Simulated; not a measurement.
Space group Pm-3m (No. 221); a = 4.059 Å, b = 4.059 Å, c = 4.059 Å, α = 90.00°, β = 90.00°, γ = 90.00°

```json
[
 {"atom": "Sr", "site": "1a", "symmetry": "m-3m", "x": "0.0000", "y": "0.0000", "z": "0.0000"},
 {"atom": "Sn", "site": "1b", "symmetry": "m-3m", "x": "0.5000", "y": "0.5000", "z": "0.5000"},
 {"atom": "O", "site": "3c", "symmetry": "4/mm.m", "x": "0.0000", "y": "0.5000", "z": "0.5000"}
]
```

The cell was generated from a structure type, relaxed within its symmetry, and need not be the phase found at ambient conditions. The cell is fixed at its relaxed static size. Melting and transitions to other phases are not modelled.

Q: Is this phase dynamically stable in the harmonic approximation, and at 300, 1000 K by the stochastic self-consistent harmonic approximation in a 2×2×2 supercell, PBEsol? Give the softest mode in each case.

A: Harmonic: softest mode 183i cm⁻¹ at q = (0.50, 0.50, 0.50), so unstable at the wave vectors of the supercell. 300 K: unstable, softest second derivative of the free energy 53i cm⁻¹ (error 9) at q = (0.00, 0.50, 0.50), at 1.0 GPa in this cell. 1000 K: unstable, softest second derivative of the free energy 40i cm⁻¹ (error 3) at q = (0.50, 0.50, 0.50), at 3.9 GPa in this cell. The verdict is statistical, holds for these wave vectors and this fixed cell alone, and errs towards stability where frames are few. Wave vectors are fractions of the primitive cell's reciprocal vectors.
